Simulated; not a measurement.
Start from PtTe2 (space group P-3m1, No. 164; a = 4.0526 Å, c = 5.0969 Å; layered; relaxed with 0.1 eV smearing). Axes: x lies along a and z along c of the hexagonal cell.

Structures relaxed with PBE-D3(BJ), no spin-orbit coupling.

Base:

Simulated powder pattern, Cu Kα1, λ = 1.54056 Å (kinematic, ideal powder, no thermal factors, no anomalous dispersion; the 14 strongest lines at most, above 2 %, up to 2θ = 90°):

```tsv
2θ (°)	I/Imax (%)	hkl
17.38	21	(001)
25.36	4.6	(100)
30.91	100	(011)
43.87	44	(102)
44.68	40	(110)
48.29	9.6	(111)
55.32	19	(201)
60.49	11	(103)
64.41	14	(022)
72.55	7.4	(113)
73.74	17	(121)
78.26	5.3	(023)
81.78	15	(212)
82.36	6.9	(300)
```

After one change:

Simulated powder pattern, Cu Kα1, λ = 1.54056 Å (kinematic, ideal powder, no thermal factors, no anomalous dispersion; the 14 strongest lines at most, above 2 %, up to 2θ = 90°):

```
2θ (°)  I/Imax (%)
------  ----------
17.47           20
25.36          4.6
30.96          100
44.02           44
44.68           40
48.33          9.5
55.35           19
60.76           11
64.53           14
72.80          7.6
73.77           17
78.50          5.2
81.89           15
82.36          6.9
```

Name the change that was made.
A) uniaxial strain ε_zz = −1.00 %
B) uniaxial strain ε_zz = −0.50 %
C) uniaxial strain ε_zz = −2.50 %
D) uniaxial strain ε_zz = +0.50 %

B, uniaxial strain ε_zz = −0.50 %. Its volume per atom is 24.04 Å³ against 24.17 Å³, and its space group is P-3m1 (No. 164).

Stability against distortions was not tested. The final runs are not spin-polarised.
